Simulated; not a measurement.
CO on the 1x1 (10-10) surface of wurtzite GaN (cut with top plane Ga + N), one in a 2x1 cell, started at the site 'top N'

These are PBE with D3(BJ) dispersion (plane waves to 420 eV, PAW) values and carry that method's errors.

Slab: 34 atoms, 9.3 Å thick at the start under the adsorbate (thin: gaps and levels are the slab's own); k 3x4x1, smearing 0.01 eV, dipole-corrected; 16 atoms held, the rest relaxed; symmetry of the start imposed; no spin, no spin-orbit, no U. At the end it is bonded to Ga + N. In D3-corrected PBE it is, or lies within 0.03 eV of, the lowest of the starts that converged.

```yaml
adsorption energy against CO(g): -0.94 eV
change_of_the_step_from_the_bottom_to_the_top_vacuum_level_against_the_clean_slab: 1.48 eV
energy_released_by_relaxation: 3.98 eV
height of the binding atom over the mean of the host atoms within 0.3 Å of the top one: 1.120 Å
nearest_host_atoms_of_the_binding_atom: N at 1.44 Å, Ga at 2.29 Å, Ga at 2.70 Å
largest_move_of_a_host_atom: 0.60 Å
note: the adsorbate left its starting site by 1.0 Å
cost: about 50 core-minutes (a rough figure)
```

A negative adsorption energy means that the adsorbate is more stable on the surface than in its reference.
